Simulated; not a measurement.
CaO: biaxial strain +2.50 %, plane normal [111], relaxed out of plane

The reference is CaO in the rock salt structure (space group Fm-3m, No. 225; a = 4.831 Å). Axes: x, y, z lie along the cube axes.

One thing is altered: biaxial strain +2.50 %, plane normal [111], relaxed out of plane (Cartesian); in-plane vectors clamped, the third vector and the atoms free.

Computed with DFT with PBE, PAW potentials and a 420 eV plane-wave cutoff, scalar-relativistic without spin-orbit coupling. k-mesh 12×12×12 (Γ-centred); smearing 0.05 eV (Fermi–Dirac).

```json
[
 {"quantity": "volume per atom", "base": "14.09 Å³", "changed": "14.61 Å³", "shift": "+0.52 Å³"},
 {"quantity": "space group", "base": "Fm-3m (No. 225)", "changed": "R-3m (No. 166)", "shift": "–"},
 {"quantity": "shortest interatomic distance", "base": "2.415 Å", "changed": "2.445 Å", "shift": "+0.030 Å"},
 {"quantity": "energy relative to the base (free energy F)", "base": "0 meV/atom", "changed": "+12 meV/atom", "shift": "+12 meV/atom"},
 {"quantity": "pressure (mean of the normal stresses, compression positive)", "base": "0.0 kbar", "changed": "-35.5 kbar", "shift": "-35.5 kbar"},
 {"quantity": "band gap", "base": "3.66 eV", "changed": "3.57 eV", "shift": "-0.09 eV"},
 {"quantity": "gap character", "base": "–", "changed": "indirect, Γ → F", "shift": "–"},
 {"quantity": "smallest direct gap", "base": "4.03 eV", "changed": "3.97 eV", "shift": "-0.06 eV"},
 {"quantity": "electron mass", "base": "1.4 mₑ along k, 0.44 mₑ across (at X)", "changed": "1.4 mₑ along k, 0.45 mₑ across (at X)", "shift": "–"},
 {"quantity": "hole mass", "base": "–", "changed": "0.49 mₑ out of plane, 1.4 mₑ in plane (at Γ)", "shift": "–"},
 {"quantity": "valence-band top at Γ (three highest levels, from the VBM)", "base": "0.00, 0.00, 0.00 eV", "changed": "0.00, -0.12, -0.12 eV", "shift": "–"},
 {"quantity": "out-of-plane strain", "base": "–", "changed": "-1.33 %", "shift": "–"},
 {"quantity": "ratio −ε⊥/ε∥", "base": "–", "changed": "0.53", "shift": "–"},
 {"quantity": "mean in-plane stress (compression positive)", "base": "–", "changed": "-5.3 GPa", "shift": "–"}
]
```

Masses are band curvatures over ±0.01 Å⁻¹ around the edge. Along k means along the line from Γ to the band edge. No phonon test of stability was made. Labels are those of the standard path for the cell's own space group.
